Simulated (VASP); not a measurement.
**AlN: transverse stress against strain**

AlN (wurtzite, P6_3mc, 10.632 Å³/atom and stress up to 0.25 GPa in the relaxed cell, c along z) under a strain ε along a direction in the basal plane (axis x), the other axes held. PBE in VASP (plane waves, PAW), 600 eV, 12×12×6 Γ-centred mesh, Gaussian smearing 0.05 eV; ions are relaxed, or left where forces stay under 0.02 eV/Å, within the symmetry of each cell. Stress is positive for a compressed cell.

Here s stands for strain and y for stress zz.

| strain (%) | stress zz (GPa) |
|---|---|
| -1.50 | 1.63 |
| -1.00 | 1.11 |
| -0.50 | 0.60 |
| 0.00 | 0.04 |
| 0.50 | -0.38 |
| 1.00 | -0.89 |
| 1.50 | -1.35 |
| 3.00 | ? |

Taking a straight line for y over the 7 complete rows: Means: s 0, y 0.109. About the means, the sum of products is -6.9600 and the sum of squares of s is 7.0000; the slope is their ratio. Least squares gives y = 0.109 - 0.9943·s. Residuals (row less fit): 0.030, 0.007, -0.006, -0.069, 0.008, -0.005, 0.032; standard error 0.037 (degrees of freedom: 5). The slope gives the elastic constant C13 = 99 ± 1 GPa (± standard error of the fit, which holds the terms cut off).

Question: What does the fit predict for y at s = 3.00, and how far is the calculated value from it?

Answer: y = 0.109 - 0.9943 × 3.0 = -2.874 GPa. The calculation gives -2.70 GPa, 0.174 GPa above the prediction (4.0 % of the range of y in the table). The row lies outside the fitted rows, so this is an extrapolation. From the scatter of the fitted rows alone, a prediction at this place has a standard error of 0.058 GPa, so the miss is 3.0 times that.

A polynomial of degree 2 through the 12 other runs of the series gives -2.70 there, so most of the miss is curvature that the fit leaves out. Rows are the converged runs of the series near zero and its far end. The ions were relaxed in every strained row but left as they were in the zero-strain row, which has the largest residual (-0.069 GPa) and so inflates the standard errors above. Series whose fitted rows scatter by over a few per cent of the range, as at a crossing or softening among them, aren't shown in this form. Most that stay on the fit to the last digits aren't either.
